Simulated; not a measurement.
## A computed series for BN: element substitutions

Consider BN in the h-BN type structure (space group P6_3/mmc, No. 194; layered, stacked along the Cartesian z axis).

```yaml
crystal:
  lattice:
    - [2.49985, 0.00000, 0.00000]
    - [-1.24992, 2.16493, 0.00000]
    - [0.00000, 0.00000, 6.41293]
  atoms:
    - { symbol: B, position: [0.33333, 0.66667, 0.25000] }
    - { symbol: B, position: [0.66667, 0.33333, 0.75000] }
    - { symbol: N, position: [0.33333, 0.66667, 0.75000] }
    - { symbol: N, position: [0.66667, 0.33333, 0.25000] }
```

Each row replaces one element on all its sites; cell and atoms are relaxed.

Levels (PAW, earlier PAW set): PBEsol-D3(BJ) (420 eV, no SOC); r2SCAN (500 eV, scalar-relativistic without spin-orbit coupling); PBEsol+SOC (420 eV, spin-orbit coupling included).

Band gaps by level, all at the geometries relaxed with PBEsol-D3(BJ):

```json
[
 {"case": "base", "PBEsol-D3(BJ)": "4.08 eV", "r2SCAN": "4.75 eV", "PBEsol+SOC": "4.08 eV"},
 {"case": "B → Rh", "PBEsol-D3(BJ)": "zero", "r2SCAN": "zero", "PBEsol+SOC": "zero"},
 {"case": "N → P", "PBEsol-D3(BJ)": "0.34 eV", "r2SCAN": "(withheld)", "PBEsol+SOC": "0.34 eV"}
]
```

**Question.** Complete the table.

**Answer.** 
- N → P, r2SCAN: 0.56 eV

Single points use the geometry relaxed with PBEsol-D3(BJ). Differences between runs with and without spin-orbit coupling are approximate. Stability against distortions was not tested. As relaxed here, RhN and BP are hypothetical phases, not in the database extracts checked. The runs without spin-orbit coupling are not spin-polarised. RhN changed shape or symmetry markedly on relaxing and may have left the parent's structure type.
